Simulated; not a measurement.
Structures of equal composition on the (100) surface of rock-salt TiC: Mo on all Ti sites of the second plane; Mo on all Ti sites of the top plane. The slabs share one bottom face, and each structure is named by its start. These are constructed structures in small cells; real faces may alloy, dewet or reconstruct in larger ones, and not all known structures of the face are among them. Slabs of about 13 Å with all that they carry, Fermi-Dirac smearing of 0.1 eV. Bottom of the slabs: a bare face, its two planes held. Relaxed from the named starts with such symmetry as they have, on meshes of like density; energies extrapolated to zero smearing; no spin-orbit coupling, no U. Spin-polarised runs, if any, are marked in brackets, and their order is one that fits the cell; the others ran without spin.

Host crystal: rock-salt TiC, a metal or without a clear band gap (PBE).

Calculation: PBE (plane waves to 420 eV, PAW).

Question: Order them by energy per 1x1 cell (lowest first) at the level PBE.

Answer: Mo on all Ti sites of the top plane (0.000 eV), Mo on all Ti sites of the second plane (0.338 eV)
